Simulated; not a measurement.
## A computed series for hypothetical fluorite ZrS2: pressure series

Base system: ZrS2 in the fluorite structure (space group Fm-3m, No. 225; a hypothetical phase, not in the database extracts checked).

```
CELL_PARAMETERS angstrom
      0.00000     3.12814     3.12814
      3.12814     0.00000     3.12814
      3.12814     3.12814     0.00000
ATOMIC_POSITIONS crystal
  Zr 0.00000 0.00000 0.00000
  S  0.25000 0.25000 0.25000
  S  0.75000 0.75000 0.75000
```

Cell and atoms are relaxed at each pressure.

Calculations: DFT with r2SCAN, PAW potentials and a 500 eV plane-wave cutoff, without spin-orbit coupling.

Problem. Only one of these shows a band gap on the 9×9×9 Γ-centred k-mesh used. Which?
A) pressure 100 GPa
B) pressure 3 GPa
C) pressure 75 GPa

Solution. B, pressure 3 GPa. Computed: pressure 100 GPa: zero; pressure 3 GPa: 0.06 eV; pressure 75 GPa: zero

The mesh was chosen for an insulator and is coarse for the gapless case. It also misses the zone-boundary point X, so the gap of 0.06 eV could be smaller or closed on a denser mesh. Load acts through the strain it causes; cell and atoms are relaxed under it. Whether these cells are dynamically stable was not tested. Competing high-pressure phases were not computed. The final runs are not spin-polarised. A zero or small gap of ZrS2 can be the functional's error rather than a property of the material.
